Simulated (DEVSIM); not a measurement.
System: Ru/Ta2O5/SiO2/p-Si capacitor, at 300 K.

```tsv
layer (left to right)	material	thickness (nm)	Na (cm⁻³)
1	Ta2O5	2.00	-
2	SiO2	1.20	-
3	Si	930	3.8e17
```

Metal gate on the left, work function 4.7 eV. Fixed charge at the semiconductor interface 0 cm⁻² (in units of +e); no interface traps.

Constants are typed, rounded textbook-type inputs, not results; the design itself was drawn at random and stands for no fabricated device. Values at 300 K.

| parameter | Ta2O5 | SiO2 | Si |
|---|---|---|---|
| gap (eV) | 4.4 | 9 | 1.124 |
| affinity (eV) | 3.3 | 0.9 | 4.05 |
| permittivity | 24 | 3.9 | 11.7 |
| Nc (cm⁻³) | - | - | 2.86e19 |
| Nv (cm⁻³) | - | - | 3.1e19 |

Simulated with DEVSIM: 1D Poisson equation in equilibrium, Boltzmann statistics, complete ionisation; no quantum confinement or tunnelling. Metal contacts follow the ideal Schottky-Mott rule: no Fermi-level pinning, no interface dipoles.

Task: Tabulate band edges, carrier densities and field at 0.3 V on the gate.

Result: Energies count from the Fermi level of the right contact; mesh points crowd at the junctions.

```
x (μm)     Ec (eV)  Ev (eV)  n (cm⁻³)  p (cm⁻³)  field (V/cm)
---------  -------  -------  --------  --------  ------------
0.000        1.100   -3.300     < 1e2     < 1e2        120000
0.0007497    1.109   -3.291     < 1e2     < 1e2        120000
0.001380     1.117   -3.283     < 1e2     < 1e2        120000
0.002116     3.533   -5.467     < 1e2     < 1e2        740000
0.002808     3.585   -5.415     < 1e2     < 1e2        740000
0.003511     0.471   -0.653    3.5e11     3.3e8        250000
0.004935     0.505   -0.619    9.4e10     1.2e9        240000
0.009018     0.597   -0.527     2.7e9    4.4e10        210000
0.01577      0.728   -0.396     1.7e7    6.8e12        170000
0.02904      0.907   -0.217     17000    6.9e15         96000
0.05514      1.006   -0.118       350    3.3e17          5600
0.1300       1.010   -0.114       310    3.8e17           ≈ 0
0.2536       1.010   -0.114       310    3.8e17           ≈ 0
0.4682       1.010   -0.114       310    3.8e17           ≈ 0
0.7473       1.010   -0.114       310    3.8e17           ≈ 0
0.8360       1.010   -0.114       310    3.8e17           ≈ 0
0.8843       1.010   -0.114       310    3.8e17           ≈ 0
0.9089       1.010   -0.114       310    3.8e17           ≈ 0
0.9238       1.010   -0.114       310    3.8e17           ≈ 0
0.9290       1.010   -0.114       310    3.8e17           ≈ 0
0.9316       1.010   -0.114       310    3.8e17           ≈ 0
0.9332       1.010   -0.114       310    3.8e17           ≈ 0
```
